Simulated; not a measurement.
Consider a (0001) superlattice of 5 layers of SiC and 1 of AlN (both in the wurtzite type), in-plane lattice that of SiC; the cell holds Si5C5Al1N1 (SiC held in this type, which need not be the stable form). Both interfaces are abrupt and polar, with no mixing of atoms across them: Al–C bonds at one, Si–N bonds at the other. The atoms and the period are relaxed.

Calculation: PBE (plane waves to 420 eV, PAW). Scalar-relativistic, without spin–orbit coupling; PBE gaps are too small against experiment. Its k-point mesh 9×9×2, Fermi–Dirac width 0.01 eV.

**Question.** Predict its period and gap.

**Answer.** 
```
Quantity                                                                                              Value
----------------------------------------------------------------------  -----------------------------------
period                                                                                              15.27 Å
in-plane lattice vector                                                                             3.092 Å
strain of bulk AlN held on this lattice, in plane and along the normal                -1.22 %, then +0.65 %
PBE gap of the superlattice over the mesh and listed points off it      closed, bands overlapping by 0.5 eV
```
